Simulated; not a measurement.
**F on monolayer 1H MoS2, one in a 3x3 cell, started at the site 'top S'**

Method: PBE (plane waves to 420 eV, PAW).

Model: 28-atom slab, 2x2x1 mesh, Fermi-Dirac 0.01 eV, dipole correction, 1 atoms held, the rest relaxed; held to the part of the start's symmetry that mesh and held atoms allow; spin-polarised, ending with about 1.0 μB a cell; orders that need a larger cell were not tried, no spin-orbit, no U, no dispersion correction. At the end it is bonded to S. In PBE it is, or lies within 0.03 eV of, the lowest of the starts that converged.

* **adsorption energy against ½ F2(g)**: -0.46 eV
* **change of the step from the bottom to the top vacuum level, against the clean slab**: 0.59 eV
* **energy released by relaxation**: 0.17 eV
* **height of the binding atom over the mean of the host atoms within 0.3 Å of the top one**: 1.808 Å
* **magnetic moment of the cell**: 1.00 μB
* **nearest host atoms of the binding atom**: S at 1.85 Å, S at 3.65 Å, S at 3.65 Å
* **largest move of a host atom**: 0.05 Å
* **cost**: about 9 core-minutes (a rough figure)

A negative adsorption energy means that the adsorbate is more stable on the surface than in its reference.
